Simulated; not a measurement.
Take SnTe in the rock salt structure (space group Fm-3m, No. 225) as the base.

```xyz
2
Lattice="0.0000 3.2046 3.2046 3.2046 0.0000 3.2046 3.2046 3.2046 0.0000" Properties=species:S:1:pos:R:3 pbc="T T T"
Sn     0.0000     0.0000     0.0000
Te     3.2046     3.2046     3.2046
```

Cartesian axes are those of the cell as printed.

All numbers come from PBE (PAW, spin-orbit coupling left out).

For the base:

- Band gap = 0.05 eV
- Shortest interatomic distance = 3.205 Å

Perturbation: biaxial strain +0.83 %, plane normal [111], relaxed out of plane (Cartesian); in-plane vectors clamped, the third vector and the atoms free.

### Question
Predict the new energy relative to the base.

### Answer
The energy goes up by 0.9 meV/atom.

### Question
What happens to the band gap?

### Answer
The band gap goes from 0.05 eV to zero.

### Question
How does this affect the shortest interatomic distance?

### Answer
The shortest interatomic distance grows by 0.0096 Å (3.205 Å → 3.214 Å).

Spin-orbit coupling, missing from the scalar runs, can matter with Te. Whether these cells are dynamically stable was not tested. All final runs are without spin polarisation. The zero or small gap of SnTe can change with the level of theory.
